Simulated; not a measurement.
Starting structure for the (115) surface of silicon, 2 pairs of surface atoms bonded, one Cl, on a one-bond Si at depth 0.8 Å (bottom of the slab: built like the top, H on every dangling bond, free).

```xyz
55
Lattice="7.7357 0.0000 0.0000 1.9339 10.0490 0.0000 0.0000 0.0000 31.0000" Properties=species:S:1:pos:R:3 pbc="T T T"
Si     0.7795     0.0000     9.5821
Si     3.0883     0.0000     9.5821
Si     3.8679     2.2331    10.3716
Si     7.7357     2.2331    10.3716
Si     2.7135     6.3272    10.6348
Si     5.0223     6.3272    10.6348
Si     5.8018     8.5603    11.4243
Si     1.9339     8.5603    11.4243
Si     1.9339     2.6053    11.6875
Si     5.8018     2.6053    11.6875
Si     5.8018     4.8384    12.4770
Si     1.9339     4.8384    12.4770
Si     3.8679     8.9325    12.7402
Si     7.7357     8.9325    12.7402
Si     5.8018     1.1166    13.5297
Si     1.9339     1.1166    13.5297
Si     3.8679     5.2106    13.7929
Si     7.7357     5.2106    13.7929
Si     7.7357     7.4437    14.5824
Si     3.8679     7.4437    14.5824
Si     3.8679     1.4887    14.8456
Si     7.7357     1.4887    14.8456
Si     7.7357     3.7219    15.6351
Si     3.8679     3.7219    15.6351
Si     5.8018     7.8159    15.8983
Si     1.9339     7.8159    15.8983
Si     0.0000     0.0000    16.6878
Si     3.8679     0.0000    16.6878
Si     5.8018     4.0940    16.9510
Si     1.9339     4.0940    16.9510
Si     1.9339     6.3272    17.7405
Si     5.8018     6.3272    17.7405
Si     5.8018     0.3722    18.0037
Si     1.9339     0.3722    18.0037
Si     1.9339     2.6053    18.7932
Si     5.8018     2.6053    18.7932
Si     7.7357     6.6994    19.0564
Si     3.8679     6.6994    19.0564
Si     3.8679     8.9325    19.8459
Si     7.7357     8.9325    19.8459
Si     7.7357     2.9775    20.1091
Si     3.8679     2.9775    20.1091
Si     3.0883     5.2106    21.1986
Si     8.5153     5.2106    20.5986
Si     1.9339     9.3047    21.1618
Si     5.8018     9.3047    21.1618
Si     3.0883     1.4887    22.2513
Si     0.7795     1.4887    21.6513
H      2.3013     9.8060     8.1816
H      5.4344     9.8060     8.1816
H      3.8679     3.1634     9.2205
H      7.7357     3.1634     9.2205
H      2.3013     6.0841     9.2343
H      5.4344     6.0841     9.2343
Cl     1.9339     7.9659    22.8184
```

Method: PBE (plane waves to 420 eV, PAW).

Slab: 55 atoms, 14.6 Å thick at the start with caps and adatoms; k 4x3x1, smearing 0.025 eV, dipole-corrected; 8 atoms held, the rest relaxed; no symmetry held; spin-polarised, no spin-orbit, no U. Held atoms (counted from 1): 21, 22, 23, 24, 25, 26, 27, 28.

Which atoms move most when this structure relaxes, how far, and what energy is gained?

the energy falls by 2.64 eV. In PBE it lies 0.21 eV a 1x1 cell over the lowest computed structure of the same composition (2 pairs of surface atoms bonded, one Cl, on a paired Si at depth 1.1 Å). Moves over a fifth of the largest (Å, atoms counted from 1):

```csv
atom,Δx,Δy,Δz
Si46,-0.14,0.47,-0.41
Si44,0.31,-0.14,-0.26
Si43,0.24,-0.01,-0.23
H53,-0.20,-0.11,0.21
Si47,0.20,0.07,-0.21
H49,-0.20,-0.09,0.20
H50,0.16,-0.12,0.18
Cl55,-0.05,0.22,0.07
H54,0.14,-0.08,0.15
Si39,-0.07,-0.16,-0.06
Si1,-0.06,0.04,0.15
Si5,-0.06,0.04,0.15
Si48,0.14,-0.03,0.07
Si38,-0.05,-0.15,0.00
Si2,0.05,0.02,0.13
Si6,0.05,0.02,0.13
Si36,-0.01,0.05,0.12
```

Path of the relaxation:

```json
[
 {"step": "1", "E − E_final (eV)": "2.643", "largest force component (eV/Å)": "1.628"},
 {"step": "2", "E − E_final (eV)": "0.815", "largest force component (eV/Å)": "1.102"},
 {"step": "3", "E − E_final (eV)": "0.265", "largest force component (eV/Å)": "0.581"},
 {"step": "4", "E − E_final (eV)": "0.049", "largest force component (eV/Å)": "0.227"},
 {"step": "5", "E − E_final (eV)": "0.003", "largest force component (eV/Å)": "0.061"},
 {"step": "6", "E − E_final (eV)": "0.000", "largest force component (eV/Å)": "0.023"}
]
```
